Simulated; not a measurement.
**PBE against r2SCAN: ZnSnP2, pressure 18 GPa**

Base system: ZnSnP$_{2}$ in the chalcopyrite structure (space group I-42d, No. 122; a = 5.702 Å, c = 11.436 Å).

(Cell as relaxed with PBE.)

Levels (PAW, earlier PAW set): PBE (420 eV, no spin-orbit coupling); r2SCAN (500 eV, without spin-orbit coupling).

Each level relaxes its own structure.

```json
[
 {"base": "volume per atom", "PBE": "23.24 Å³", "r2SCAN": "22.61 Å³"},
 {"base": "lattice parameter a", "PBE": "10.776 bohr", "r2SCAN": "10.679 bohr"},
 {"base": "band gap", "PBE": "0.68 eV", "r2SCAN": "1.24 eV"}
]
```

It is then changed as follows: a hydrostatic pressure of 18 GPa.

```tsv
quantity	PBE	r2SCAN
band gap	0.98 eV	1.19 eV
volume per atom	19.36 Å³	19.10 Å³
smallest direct gap	1.00 eV	1.20 eV
```

PBE's band gap lies 0.21 eV below r2SCAN's; PBE's volume per atom lies 0.26 Å³ above r2SCAN's (1.3 %); PBE's smallest direct gap lies 0.20 eV below r2SCAN's. Neither level is exact; r2SCAN is the comparison here, not a measurement.

Load acts through the strain it causes; cell and atoms are relaxed under it. Whether these cells are dynamically stable was not tested. No other phases were tried under pressure.
